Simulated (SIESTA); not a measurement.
A self-consistent single point of a (001) slab of NaCl (cut from a parent of space group no. 225; 8 atoms in the cell) with SIESTA.

Method of the run: GGA PBE, numerical atomic orbitals DZP, PseudoDojo PBE standard norm-conserving potentials (rewritten from UPF to PSML) run with SIESTA.

The change in words: vacuum of 7 angstrom (first run: 14 Å). Reference geometry:
```xyz
8
Lattice="4.0000 0.0000 0.0000 -4.0000 4.0000 0.0000 0.0000 0.0000 22.4854" Properties=species:S:1:pos:R:3 pbc="T T T"
Cl    -2.0000     2.0000     9.8285
Cl     0.0000     0.0000     7.0000
Cl    -2.0000     2.0000    15.4854
Cl     0.0000     0.0000    12.6569
Na     0.0000     0.0000     9.8285
Na    -2.0000     2.0000     7.0000
Na     0.0000     0.0000    15.4854
Na    -2.0000     2.0000    12.6569
```

Reference input (self-consistent single point, DFT, GGA PBE, numerical atomic orbitals DZP, PseudoDojo PBE standard norm-conserving potentials (rewritten from UPF to PSML)): XC.functional = GGA; XC.authors = PBE; potentials = PseudoDojo PBE standard; PAO.BasisSize = DZP; PAO.EnergyShift = 0.01 Ry; MeshCutoff = 350 Ry; kgrid.MonkhorstPack = 8 8 1; OccupationFunction = FD; ElectronicTemperature = 116.05 K; MaxSCFIterations = 150; SCF.Mixer.Method = Broyden; SCF.Mixer.Weight = 0.2. This run's input differs from it in these lines:

```diff
@@ -14,3 +14,3 @@
     -4.000046000    4.000046000    0.000000000
-     0.000000000    0.000000000   22.485405000
+     0.000000000    0.000000000   15.485407000
 %endblock LatticeVectors
@@ -18,10 +18,10 @@
 %block AtomicCoordinatesAndAtomicSpecies
-    -2.000023000    2.000023000    9.828505438  1
-     0.000000000    0.000000000    6.999998887  1
-    -2.000023000    2.000023000   15.485406113  1
-     0.000000000    0.000000000   12.656899562  1
-     0.000000000    0.000000000    9.828505438  2
-    -2.000023000    2.000023000    6.999998887  2
-     0.000000000    0.000000000   15.485406113  2
-    -2.000023000    2.000023000   12.656899562  2
+     2.000023000    2.000023000    6.328514191  1
+     0.000000000    0.000000000    3.499996205  1
+     2.000023000    2.000023000   11.985410795  1
+     0.000000000    0.000000000    9.156892809  1
+     0.000000000    0.000000000    6.328514191  2
+     2.000023000    2.000023000    3.499996205  2
+     0.000000000    0.000000000   11.985410795  2
+     2.000023000    2.000023000    9.156892809  2
 %endblock AtomicCoordinatesAndAtomicSpecies
```

The program printed (abridged):

```
        iscf     Eharris(eV)        E_KS(eV)     FreeEng(eV)     dDmax    Ef(eV) dHmax(eV)
   scf:    1    -6782.796821    -6770.402392    -6770.402392  0.520304 -4.368716  2.800796
   scf:    2    -6770.706007    -6770.563025    -6770.563025  0.024207 -4.617090  2.068198
   scf:    3    -6770.737038    -6770.672731    -6770.672731  0.041376 -5.147716  0.715187
   scf:    4    -6770.688387    -6770.681785    -6770.681785  0.017251 -5.401764  0.113128
   scf:    5    -6770.682418    -6770.682213    -6770.682213  0.002734 -5.439931  0.038702
   [... 7 lines left out ...]
   scf:   13    -6770.682438    -6770.682438    -6770.682438  0.000037 -5.451014  0.000273
   scf:   14    -6770.682438    -6770.682438    -6770.682438  0.000025 -5.450959  0.000193
   scf:   15    -6770.682438    -6770.682438    -6770.682438  0.000018 -5.450924  0.000140
   scf:   16    -6770.682438    -6770.682438    -6770.682438  0.000009 -5.450905  0.000105
SCF Convergence by DM+H criterion
max |DM_out - DM_in|         :     0.0000093610
max |H_out - H_in|      (eV) :     0.0001052440
SCF cycle converged after 16 iterations

Using DM_out to compute the final energy and forces

siesta: E_KS(eV) =            -6770.6824

siesta: E_KS - E_eggbox =     -6770.6824

siesta: Atomic forces (eV/Ang):
     1    0.000000   -0.000000   -0.014520
     2    0.000000    0.000000   -0.177934
     3    0.000000   -0.000000    0.177934
     4    0.000000    0.000000    0.014520
     5    0.000000    0.000000   -0.066550
     6    0.000000   -0.000000    0.246594
     7   -0.000000    0.000000   -0.246594
     8    0.000000   -0.000000    0.066550
   Tot    0.000000    0.000000   -0.000000
   Max    0.246594
   Res    0.089958    sqrt( Sum f_i^2 / 3N )
   Max    0.246594    constrained

   [... lines left out ...]
siesta: FreeEng =     -6770.682438
   [... lines left out ...]
siesta:     0.005394    0.000011   -0.000000
siesta:     0.000011    0.005433   -0.000000
siesta:    -0.000000   -0.000000    0.000707

siesta: Cell volume =        247.772211 Ang**3

siesta: Pressure (static):
siesta:                Solid            Molecule  Units
siesta:          -0.00004187         -0.00003670  Ry/Bohr**3
siesta:          -0.00384477         -0.00336945  eV/Ang**3
siesta:          -6.16000346         -5.39845609  kBar
```

The run converged in 16 iterations. Against the reference run the free energy stays essentially unchanged (within 1 meV/atom), the largest force goes from 0.183 to 0.247 eV/Å and the gap on the mesh goes from 5.015 to 4.860 eV. The atoms also sit differently against the real-space mesh in the two cells, and the egg-box error this brings acts on the forces, so the change in the largest force can't be put down to the vacuum alone.

The starting cell has typed, rounded lattice constants, without a prior relaxation at this level. The slab is cut from that crystal, and its faces are unrelaxed. Its lattice was rescaled by up to half a per cent. Spin polarisation is off, which suits this closed-shell ionic slab; a gap of a slab can lie between surface states. Values carry the incompleteness of an atom-centred basis.

Cost on one core of a shared machine: roughly 60 s.
